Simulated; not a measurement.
# CaO under a change: pressure 2.1 GPa

Consider CaO in the rock salt structure (space group Fm-3m, No. 225; a = 4.831 Å).

Perturbation: a hydrostatic pressure of 2.1 GPa.

All numbers come from plane-wave PAW DFT at the PBE level (unnamed code 420 eV), no SOC. Γ-centred 12×12×12 mesh, Fermi–Dirac width 0.05 eV.

```tsv
quantity	base	changed	shift
volume per atom	14.09 Å³	13.83 Å³	-0.266 Å³
density	3.30 g/cm³	3.37 g/cm³	+0.064 g/cm³
shortest interatomic distance	2.415 Å	2.400 Å	-0.015 Å
enthalpy H = E + PV relative to the base's energy	–	+0.18 eV/atom	–
band gap	3.66 eV	3.65 eV	-0.004 eV
gap character	indirect, Γ → X	indirect, Γ → X	–
smallest direct gap	4.03 eV	4.03 eV	-0.008 eV
mean gap deformation potential ΔEg/Δln V	–	+0.2 eV	–
width of the top valence band	1.16 eV	1.20 eV	+0.04 eV
electron mass	1.4 mₑ along k, 0.44 mₑ across (at X)	1.4 mₑ along k, 0.44 mₑ across (at X)	–
hole mass (degenerate bands, along [100])	0.35, 2.9, 2.9 mₑ (at Γ)	0.35, 2.9, 2.9 mₑ (at Γ)	–
valley order (the lowest conduction-band minima on the path, energy above the VBM, named in the base's zone)	X along ⟨100⟩ 3.66 eV; Γ 4.61 eV	X along ⟨100⟩ 3.65 eV; Γ 4.76 eV	–
```

Final structure:

```xyz
2
Lattice="0.0000 2.4001 2.4001 2.4001 0.0000 2.4001 2.4001 2.4001 0.0000" Properties=species:S:1:pos:R:3 pbc="T T T"
Ca     0.0000     0.0000     0.0000
O      2.4001     2.4001     2.4001
```

Load acts through the strain it causes; cell and atoms are relaxed under it. Masses are band curvatures over ±0.01 Å⁻¹ around the edge. Along k means along the line from Γ to the band edge. Stability against distortions was not tested.
